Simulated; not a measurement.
Take PbSe in the rock salt structure (space group Fm-3m, No. 225; a = 6.218 Å) as the base. Axes: x, y, z lie along the cube axes.

All numbers come from PBE, PAW, 420 eV (no SOC).

Base values:

| Quantity | Value |
|---|---|
| Pressure | -0.1 kbar |
| Valley order | L along ⟨111⟩ 0.43 eV; a point along ⟨110⟩, about 0.6 Å⁻¹ from Γ 1.22 eV |

It is then changed as follows: biaxial strain −3.51 %, plane normal [001], relaxed out of plane (Cartesian); in-plane vectors clamped, the third vector and the atoms free.

**Question.** How does this affect the pressure?

**Answer.** The pressure (mean of the normal stresses, compression positive) rises by 37.1 kbar (-0.1 kbar → 37.0 kbar).

**Question.** What does the calculation give for the out-of-plane strain after the change?

**Answer.** The out-of-plane strain comes out as +0.77 %.

**Question.** Estimate the effect on the valley order.

**Answer.** The valley order (the lowest conduction-band minima on the path, energy above the VBM, named in the base's zone) changes from L along ⟨111⟩ 0.43 eV; a point along ⟨110⟩, about 0.6 Å⁻¹ from Γ 1.22 eV to L along [1-1-1] 0.18 eV; a point along [1-10], about 0.6 Å⁻¹ from Γ 1.08 eV.

**Question.** What happens to the energy relative to the base?

**Answer.** The energy goes up by 33 meV/atom.

With Pb present, leaving out spin-orbit coupling can change the band edges. The levels and masses belong to the bands next to the band gap. Stability against distortions was not tested.
